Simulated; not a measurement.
For MgSe (P6₃mc, No. 186, 4 atoms in the cell; start mp-1018040; another space group than a measured phase of this formula), PBEsol (plane waves, PAW) gives:

- lattice parameter a = 4.219 Å
- lattice parameter c = 6.785 Å
- bulk modulus B0 = 47.6 GPa
- cohesive energy = 3.58 eV/atom
- band gap = 2.52 eV

Task: What does r²SCAN (PAW) give for the same quantities?

Result: 
- lattice constant a: 4.222 Å (goes up by 0.1 %)
- lattice parameter c: 6.815 Å (grows by 0.4 %)
- bulk modulus: 49.6 GPa (rises by 4.2 %)
- cohesive energy: 3.59 eV/atom (hardly moves)
- band gap: 3.36 eV (rises by 0.84 eV)

Changes are worked out from the printed values.

Unless a cell is named, each level is at its own relaxed cell (PBEsol 26.15, r²SCAN 26.30 Å³/atom).

Levels without +SOC have no spin–orbit coupling; where heavier elements are present it shifts gaps, mostly down, and can invert bands. Density-functional gaps are differences of (generalised) Kohn–Sham levels.

Caveats: the bulk modulus is −V dP/dV from two relaxed cells at ±2 % in volume (PBEsol, r²SCAN); the relaxation could not lower the start's symmetry, so the cell can be a saddle point above a distorted one (PBEsol, r²SCAN). The program's density-functional and Hartree–Fock values are scalar-relativistic unless marked +SOC, with PAW data made under PBE.

A start named mp-… is a Materials Project structure, which need not be a measured phase.
